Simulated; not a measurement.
## ZrSe2 (1×1) on GaSe (1×1), started at antiparallel, no shift (ZrSe2 octahedral (1T); with Se of the lower layer towards Se of the upper; facing atoms over hollows or bridges; layers strained to one cell)

Levels used, each named beside its values: PBE+D3(BJ) (plane waves to 420 eV, PAW); PBE+D3(BJ) with spin-orbit coupling (plane waves to 420 eV, PAW); HSE06 (plane waves to 420 eV, PAW). Geometries and values that name no level are of the first. Values not marked SOC have no spin–orbit coupling; PBE gaps are too small against experiment. Its k-point mesh 9×9×1, Fermi–Dirac width 0.01 eV. HSE06 ran on meshes of its own (9×9×1); its edges and gaps are taken over the mesh and over extra points off it, mostly where PBE has its edges. A dipole correction is on.

The gap between facing atomic planes is 3.02 Å, the step of the vacuum level across the stack (top less bottom) is +0.10 eV and the in-plane strain of ZrSe2 against the same sheet relaxed alone is +0.4 %. The interaction energy of the frozen layers is -22.4 meV/Å² and the interaction energy without the D3 term at this geometry is +3.3 meV/Å². The PBE gap over the mesh and listed points off it is 0.44 eV, indirect (lowest direct gap 1.13 eV) and the valence and conduction edges under the vacuum level of the lower face comes out as 5.50 and 5.06 eV. The HSE06 gap at the same geometry is 1.09 eV and the PBE+SOC gap at the same geometry is 0.28 eV. The valence and conduction offsets, upper less lower, from the shift of the potential inside the sheets is +0.37 and -1.24 eV. The pair of offsets from the separate layers' vacuum levels is +0.27 and -1.34 eV. The alignment of the rigid sheets, which mixing between the layers can blur is type I (straddling).

```yaml
crystal:
  lattice:
    - [3.77091, 0.00000, 0.00000]
    - [-1.88546, 3.26571, 0.00000]
    - [0.00000, 0.00000, 29.06000]
  atoms:
    - { symbol: Se, position: [0.66667, 0.33333, 0.31070] }
    - { symbol: Ga, position: [0.33333, 0.66667, 0.35133] }
    - { symbol: Ga, position: [0.33333, 0.66667, 0.43546] }
    - { symbol: Se, position: [0.66667, 0.33333, 0.47600] }
    - { symbol: Se, position: [0.33333, 0.66667, 0.57997] }
    - { symbol: Zr, position: [0.00000, 0.00000, 0.63445] }
    - { symbol: Se, position: [0.66667, 0.33333, 0.68905] }
```
